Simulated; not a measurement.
Consider BaTiO3 (space group P4mm, No. 99).

```
CELL_PARAMETERS angstrom
      3.98546     0.00000     0.00000
      0.00000     3.98546     0.00000
      0.00000     0.00000     4.20133
ATOMIC_POSITIONS crystal
  Ti 0.50000 0.50000 0.45767
  Ba 0.00000 0.00000 0.94044
  O  0.50000 0.50000 0.88899
  O  0.50000 0.00000 0.40945
  O  0.00000 0.50000 0.40945
```

Method: PBE, PAW, 420 eV (no spin-orbit coupling).

For the base:

- Gap between the host's bands = 1.84 eV
- Gap character = indirect, A → Γ

Now apply this change: 0.200 electrons added to each cell, a density of 3.0×10^21 cm⁻³, with a uniform compensating background at fixed cell and a 300 K Fermi–Dirac width.

Q: Estimate the effect on the gap between the host's bands.

A: The gap between the host's bands goes up by 0.21 eV, from 1.84 eV to 2.05 eV.

Q: Predict the new Fermi level from band edge.

A: The Fermi level relative to the doped band's edge (positive inside the band; to 0.05 eV) is +0.40 eV.

Q: How does this affect the gap character?

A: The gap character is still indirect, A → Γ.

Q: Estimate the effect on the largest internal atomic displacement.

A: The largest internal atomic displacement amounts to 0.028 Å.

Carriers are added with a uniform compensating background; total energy and stress of such cells depend on the potential's zero and are not compared. Relaxations keep the symmetry of their start, so a distortion to a lower symmetry or another phase is not found. No spin polarisation for BaTiO3.
